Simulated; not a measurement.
# Unnamed-code run on Si₃N₄ (P6_3/m, 14 atoms in the cell): self-consistent single point

Method: PBEsol, PAW files made with PBE (plane waves; the unnamed code).

The input file:

Unnamed-code input:
```yaml
crystal:
  lattice:
    - [7.604540, 0.000000, 0.000000]
    - [-3.802270, 6.585725, 0.000000]
    - [0.000000, 0.000000, 2.905200]
  atoms:
    - { symbol: Si, position: [0.231080, 0.824950, 0.750000] }
    - { symbol: Si, position: [0.768920, 0.175050, 0.250000] }
    - { symbol: Si, position: [0.406130, 0.231080, 0.250000] }
    - { symbol: Si, position: [0.593870, 0.768920, 0.750000] }
    - { symbol: Si, position: [0.175050, 0.406130, 0.750000] }
    - { symbol: Si, position: [0.824950, 0.593870, 0.250000] }
    - { symbol: N, position: [0.333333, 0.666667, 0.750000] }
    - { symbol: N, position: [0.666667, 0.333333, 0.250000] }
    - { symbol: N, position: [0.969190, 0.669850, 0.750000] }
    - { symbol: N, position: [0.030810, 0.330150, 0.250000] }
    - { symbol: N, position: [0.299340, 0.969190, 0.250000] }
    - { symbol: N, position: [0.700660, 0.030810, 0.750000] }
    - { symbol: N, position: [0.330150, 0.299340, 0.750000] }
    - { symbol: N, position: [0.669850, 0.700660, 0.250000] }
basis:
  ecutwfc: 30.9 Ry
kpoints:
  mp_grid:
    grid: [3, 3, 6]
hamiltonian:
  xc: pbesol
  pseudopotentials:
    paw: { folder: ./paw }
    kind: paw
scf:
  occupations:
    method: fixed
output:
  forces: true
  eigenvalues: true
  stress: true
```

Log, with long lists cut:

```
WARN the atoms were moved onto the symmetric positions of the space group found under crystal.symmetry.tolerance 1.0e-5 (fractional …
WARN dft: RAYON_NUM_THREADS=1 ignored (pool sized by the plan → 1); use --threads N
Pseudopotentials: kind: paw
Pseudopotential: Si, paw, valence charge 4
Pseudopotential: N, paw, valence charge 5
Crystal: 14 atoms, lattice volume = 145.497 Å³
Basis set: ecut = 420.4159175005146 eV, 2847 PW (Γ), exchange–correlation on 108×108×40 points (8 copies of the dense FFT grid, shifted against one another)
Bands: 46, of which v1, the nominal top of the filled ones, is band 32 counted from 1 (31 counted from 0)
Symmetry: 12 space group operations
Space group: P63/m (ITA 176), of the structure as read, at distance tolerance 5.3e-5 Å
k-points: 12 of 54
PAW frozen core: Si, regenerated for the run's functional, and the local potential with it
PAW frozen core: N, regenerated for the run's functional, and the local potential with it
Initial density: superposition of atomic densities (chi_scale 0.1, normalization cell, long waves kept (reshape's long-wave potential 0.01 eV rms))
Initial wavefunctions: pseudopotential atomic-orbital guess
Eigensolver: davidson
Functional: x = pbesol(κ = 0.804, μ = 0.12345679012345678), c = pbesol(β = 0.046)
SCF iter   1: F=—  HF=-6784.546431 eV  |F-HF|=—  |Δ(HF+E_count)|=         —  Δρ=1.49e-1  dr2=3.38e1  ethr=3.10e-3  ⟨swp⟩=5.0  Hψ=2188  notcnv=0  defer=129
all-band conjugate gradients solve this SCF's bands
preconditioner: auto → Resta (q_TF=auto, 2.379 Å⁻¹)
SCF iter   2: F=—  HF=-6774.245704 eV  |F-HF|=—  |Δ(HF+E_count)|=    1.03e1  Δρ=4.86e-2  dr2=1.96e0  ethr=3.10e-3  ⟨swp⟩=4.0  Hψ=1517  notcnv=0  defer=117
SCF iter   3: F=—  HF=-6773.872790 eV  |F-HF|=—  |Δ(HF+E_count)|=   3.73e-1  Δρ=2.39e-2  dr2=4.56e-1  ethr=3.07e-3  ⟨swp⟩=1.0  Hψ=522  notcnv=0  defer=114
SCF iter   4: F=—  HF=-6773.802038 eV  |F-HF|=—  |Δ(HF+E_count)|=   7.08e-2  Δρ=2.08e-3  dr2=7.70e-3  ethr=7.13e-4  ⟨swp⟩=2.2  Hψ=582  notcnv=0  defer=138
SCF iter   5: F=—  HF=-6773.807216 eV  |F-HF|=—  |Δ(HF+E_count)|=   5.18e-3  Δρ=1.44e-3  dr2=3.14e-3  ethr=1.20e-5  ⟨swp⟩=2.7  Hψ=866  notcnv=0  defer=139
SCF iter   6: F=—  HF=-6773.807241 eV  |F-HF|=—  |Δ(HF+E_count)|=   2.50e-5  Δρ=4.19e-4  dr2=2.95e-4  ethr=4.91e-6  ⟨swp⟩=2.1  Hψ=860  notcnv=0  defer=138
SCF iter   7: F=—  HF=-6773.807389 eV  |F-HF|=—  |Δ(HF+E_count)|=   1.48e-4  Δρ=8.92e-5  dr2=2.06e-5  ethr=4.61e-7  ⟨swp⟩=2.0  Hψ=805  notcnv=0  defer=130
SCF iter   8: F=—  HF=-6773.807355 eV  |F-HF|=—  |Δ(HF+E_count)|=   3.42e-5  Δρ=2.32e-5  dr2=9.43e-7  ethr=3.22e-8  ⟨swp⟩=2.0  Hψ=898  notcnv=0  defer=115
SCF iter   9: F=-6773.807357 eV  HF=-6773.807356 eV  |F-HF|=2.01e-8  |Δ(HF+E_count)|=   1.85e-6  Δρ=3.12e-6  dr2=1.70e-8  ethr=1.56e-10  ⟨swp⟩=18.3  Hψ=3916  notcnv=0
SCF 1 converged in 9 iterations: F = -6773.807357 eV  dr2 = 1.70e-8
SCF converged after 9 iterations
Free energy (F): -6773.807357 eV
Harris-Foulkes:  -6773.807356 eV  (|F-HF|=2.01e-8)
Internal energy: -6773.807357 eV  (E = F + TS)
E sigma→0 (E₀):  -6773.807357 eV
Fermi energy:    8.210001 eV
--- Per-component energies (eV) ---
  E_band       = 57.318357
  E_kinetic    = 1330.776912
  E_local      = -2021.233497  (includes V_loc(G=0)·N_el)
  E_nonlocal   = 408.506661
  E_hartree    = 710.934647
  E_xc         = -820.209555
  E_vxc        = -904.638455  (∫ρ·V_xc dr)
  E_paw        = -3977.608780  (= ΣΔE_a)
  E_vpaw       = -177.967963  (= ΣTr[D̂ρ^β])
  E_aug_tail   = 0.007222  (compensation charges beyond the density's cutoff)
  E_ewald      = -2405.395122
  E_core_change = 0.414155  (= ΣΔE_core)
  E_smearing   = -0.000000  (= −TS)
  E_closure    = -0.000000  (closes the sum)
  Σ components = -6773.807357   (vs F -6773.807357, Δ=0.00e0)
--- Forces (eV/Å), atoms counted from 1 ---
  atom   1  Si     0.04068516     0.03396659     0.00000000
  atom   2  Si    -0.04068516    -0.03396659     0.00000000
  atom   3  Si    -0.00907335     0.05221768     0.00000000
  atom   4  Si     0.00907335    -0.05221768     0.00000000
  atom   5  Si    -0.04975851     0.01825109     0.00000000
  atom   6  Si     0.04975851    -0.01825109     0.00000000
  atom   7  N     -0.00000000     0.00000000     0.00000000
  atom   8  N      0.00000000    -0.00000000     0.00000000
  atom   9  N      0.02349702    -0.00643957     0.00000000
  atom  10  N     -0.02349702     0.00643957     0.00000000
  atom  11  N      0.01732534     0.01712923     0.00000000
  atom  12  N     -0.01732534    -0.01712923     0.00000000
  atom  13  N     -0.00617168     0.02356880     0.00000000
  atom  14  N      0.00617168    -0.02356880     0.00000000
  max |Σ_I F_I| component: 2.08e-17 eV/Å
--- Stress (GPa, compression-positive) ---
        1.982051       0.000001       0.000000
       -0.000001       1.982051       0.000000
        0.000000       0.000000       1.860125
  P = ⅓ Tr σ = 1.9414 GPa (19.414 kbar)
  The stress holds the Pulay correction. Without it, at fixed plane waves, as pw.x and ABINIT print it: P = 1.6725 GPa
--- Band table (eV; the first three rows and the last of 12) ---
  k-point 0: bands = ["-10.0179", "-8.5360", "-8.5360", "-7.9063", "-7.7577", "-7.7577", "-6.4966", "-6.1620", "0.0915", "0.0915", "0.1701", "0.8120", "0.8120", "2.3125", "2.3125", "3.1792", "3.6119", "4.1246", "4.1246", "4.3061", "4.3061", [...]
  k-point 1: bands = ["-9.6835", "-8.2366", "-8.2366", "-7.6747", "-7.5011", "-7.5011", "-6.3668", "-6.1232", "0.0962", "0.0962", "0.3801", "0.8369", "0.8369", "2.3659", "2.4028", "2.4028", "3.1255", "3.2479", "3.2479", "3.3846", "3.3846", "4.4065", [...]
  k-point 2: bands = ["-8.7546", "-7.4597", "-7.4597", "-7.1727", "-6.9186", "-6.9186", "-6.2357", "-6.1410", "-0.6031", "-0.6031", "-0.0220", "-0.0220", "0.7711", "0.9206", "1.9130", "2.4602", "2.4602", "2.6131", "2.6131", "2.7900", "3.2363", [...]
  k-point 11: bands = ["-7.4501", "-7.4501", "-6.8544", "-6.8544", "-6.8350", "-6.8350", "-6.1629", "-6.1629", "-0.9827", "-0.9827", "-0.3406", "-0.3406", "-0.1125", "-0.1125", "1.6516", "1.6516", "1.9586", "1.9586", "3.3433", "3.3433", "3.5614", [...]
```

The run converged in 9 iterations.

The starting cell comes from a database of computed structures (which also holds hypothetical and non-ambient phases and stackings), without a prior relaxation at this level. The unnamed code's pressure includes its estimate of the finite-basis (Pulay) stress.
